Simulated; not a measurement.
Base system: PbTiO3 (space group P4mm, No. 99; a = 3.8604 Å, c = 4.2601 Å).

Modification: cell and atoms relaxed at a pressure of 4.2 GPa.

Levels (PAW): PBEsol (420 eV, scalar-relativistic without spin-orbit coupling); r2SCAN (500 eV, no spin-orbit coupling); HSE06 (420 eV, spin-orbit coupling left out).

One geometry, relaxed with PBEsol, under each level:

```csv
level,band gap,lowest conduction level above the VBM at special points,pressure
PBEsol,1.59 eV,Z 1.59 eV; Γ 1.59 eV; X 2.45 eV; R 3.13 eV,4.20 GPa
r2SCAN,?,?,?
HSE06,2.77 eV,Z 2.78 eV; Γ 2.77 eV; X 3.61 eV,–
```

**Question.** Give the withheld r2SCAN results.

**Answer.** 
- r2SCAN, band gap: 1.93 eV
- r2SCAN, lowest conduction level above the VBM at special points: Z 1.93 eV; Γ 1.94 eV; X 2.76 eV; R 3.44 eV
- r2SCAN, pressure: 6.66 GPa

Single points use the geometry relaxed with PBEsol. Their cutoffs differ, which shifts pressures a little. HSE06 gaps are upper bounds (no full band path). With Pb present, leaving out spin-orbit coupling can change the band edges. Load acts through the strain it causes; cell and atoms are relaxed under it. Whether these cells are dynamically stable was not tested. All final runs are without spin polarisation.
